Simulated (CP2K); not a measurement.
Band structure of CdSiP2 (I-42d, 8 atoms in the cell).

```xyz
8
Lattice="6.5999 0.0000 0.0000 2.1130 6.2526 0.0000 -4.3565 -3.1263 3.8480" Properties=species:S:1:pos:R:3 pbc="T T T"
Cd     3.3000     0.0000     1.9240
Cd     0.0000     0.0000     0.0000
Si     1.0565     3.1263     1.9240
Si     4.3565     3.1263     0.0000
P     -1.0725    -0.8047     1.9525
P      3.2507     2.3679     1.8955
P     -0.0160     2.3216     3.8195
P      6.5507     2.3679     0.0285
```

Method of the run: PBE, GPW, DZVP-MOLOPT-PBE-GTH basis, GTH-PBE potentials (POTENTIAL_UZH) run with CP2K.

Settings: CUTOFF = 500 Ry; REL_CUTOFF = 50 Ry; SMEAR/METHOD = GAUSSIAN; SIGMA = 0.272 eV; KPOINTS/SCHEME = MONKHORST-PACK 6 6 6; GAMMA_CENTERED = T; XC_FUNCTIONAL = PBE; Cd/BASIS_SET = DZVP-MOLOPT-PBE-GTH-q12; Cd/POTENTIAL = GTH-PBE-q12; Si/BASIS_SET = DZVP-MOLOPT-PBE-GTH-q4; Si/POTENTIAL = GTH-PBE-q4; P/BASIS_SET = DZVP-MOLOPT-PBE-GTH-q5; P/POTENTIAL = GTH-PBE-q5; METHOD = GPW.

The starting cell was generated: these elements placed on a structure prototype, without a prior relaxation; it need not be a known phase or ordering of this composition. Values carry the incompleteness of an atom-centred basis.

**Question.** Predict the gap along the standard path and the places of the band edges.

**Answer.** The gap along the path is 1.24 eV, from Γ to a point between Z and S1; the smallest direct gap on it is 1.31 eV.

Levels in eV from the top of the valence band on the SCF mesh, bands 23 to 27:
| point | 23 | 24 | 25 | 26 | 27 |
|---|---|---|---|---|---|
| Γ | -2.65 | -0.12 | -0.12 | 0.00 | 1.31 |
| X | -1.17 | -1.17 | -0.61 | -0.61 | 1.61 |
| Y | -1.27 | -1.27 | -0.99 | -0.99 | 1.92 |
| S | -2.45 | -2.17 | -1.14 | -0.73 | 1.48 |
| Z | -1.98 | -1.98 | -1.26 | -1.26 | 1.40 |
| S1 | -2.45 | -2.17 | -1.14 | -0.73 | 1.48 |
| N | -2.47 | -1.90 | -1.76 | -0.88 | 2.44 |
| P | -1.15 | -1.15 | -1.00 | -1.00 | 2.23 |
| Y1 | -1.27 | -1.27 | -0.99 | -0.99 | 1.92 |

Higher empty bands are left out: an atom-centred basis made for the valence describes them poorly.
